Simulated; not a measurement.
Start of a relaxation of In(As,Sb) alloy cell In2AsSb (zinc blende start), prepared with a machine-learned potential:

```yaml
crystal:
  lattice:
    - [0.00234, 6.41236, 6.41115]
    - [6.41104, 0.00247, 6.41102]
    - [6.41043, 6.41162, 0.00307]
  atoms:
    - { symbol: In, position: [0.01193, 0.98839, 0.01165] }
    - { symbol: In, position: [0.98699, 0.01236, 0.48738] }
    - { symbol: In, position: [0.01406, 0.48640, 0.01494] }
    - { symbol: In, position: [0.98771, 0.51373, 0.48684] }
    - { symbol: In, position: [0.48569, 0.01307, 0.98515] }
    - { symbol: In, position: [0.51484, 0.98682, 0.51132] }
    - { symbol: In, position: [0.48867, 0.51155, 0.98823] }
    - { symbol: In, position: [0.51225, 0.48798, 0.51437] }
    - { symbol: As, position: [0.12434, 0.12457, 0.12547] }
    - { symbol: Sb, position: [0.12707, 0.12543, 0.62387] }
    - { symbol: As, position: [0.12616, 0.62596, 0.12486] }
    - { symbol: Sb, position: [0.12381, 0.62513, 0.62655] }
    - { symbol: Sb, position: [0.62440, 0.12409, 0.12318] }
    - { symbol: As, position: [0.62509, 0.12609, 0.62368] }
    - { symbol: Sb, position: [0.62575, 0.62535, 0.12656] }
    - { symbol: As, position: [0.62566, 0.62481, 0.62570] }
```

The numbers are results of PBE (plane waves to 420 eV, PAW), not measurements. Scalar-relativistic, without spin–orbit coupling. Its k-point mesh 4×4×4, Fermi–Dirac width 0.01 eV.

Held fixed: nothing of the cell; free forces relaxed under 0.03 eV/Å.

**Question.** What does it relax into, and how much energy is released?

**Answer.** The energy falls by 0.144 eV, and the end has space group P-4m2.

```yaml
crystal:
  lattice:
    - [-0.00019, 6.42736, 6.40359]
    - [6.40314, 0.00025, 6.40316]
    - [6.40349, 6.42728, -0.00011]
  atoms:
    - { symbol: In, position: [0.00846, 0.99191, 0.00817] }
    - { symbol: In, position: [0.99206, 0.00836, 0.49176] }
    - { symbol: In, position: [0.00850, 0.49183, 0.00828] }
    - { symbol: In, position: [0.99206, 0.50839, 0.49172] }
    - { symbol: In, position: [0.49203, 0.00836, 0.99168] }
    - { symbol: In, position: [0.50854, 0.99183, 0.50818] }
    - { symbol: In, position: [0.49207, 0.50834, 0.99179] }
    - { symbol: In, position: [0.50845, 0.49190, 0.50826] }
    - { symbol: As, position: [0.12527, 0.12507, 0.12499] }
    - { symbol: Sb, position: [0.12532, 0.12513, 0.62495] }
    - { symbol: As, position: [0.12530, 0.62512, 0.12497] }
    - { symbol: Sb, position: [0.12524, 0.62511, 0.62506] }
    - { symbol: Sb, position: [0.62525, 0.12509, 0.12496] }
    - { symbol: As, position: [0.62529, 0.12511, 0.62493] }
    - { symbol: Sb, position: [0.62528, 0.62511, 0.12503] }
    - { symbol: As, position: [0.62530, 0.62506, 0.62502] }
```
